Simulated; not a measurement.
Consider HgS in the zinc blende structure (space group F-43m, No. 216; a = 5.876 Å). Axes: x, y, z lie along the cube axes.

All numbers come from an electronic-structure code, PBEsol, PAW, cutoff 420 eV, scalar-relativistic without spin-orbit coupling, earlier PAW set.

For the base:

* **Pressure**: 0.0 GPa

Now apply this change: the cell is stretched by 2.94 % along x with no lateral relaxation, atoms relaxed at fixed cell.

Task: Estimate the effect on the energy relative to the base and pressure.

Result: The energy goes up by 4.7 meV/atom; the pressure (mean of the normal stresses, compression positive) goes from zero to -1.6 GPa.

The mesh was chosen for an insulator and is coarse for the gapless case. The cells carry an imposed strain or load. No phonon test of stability was made. The final runs are not spin-polarised.
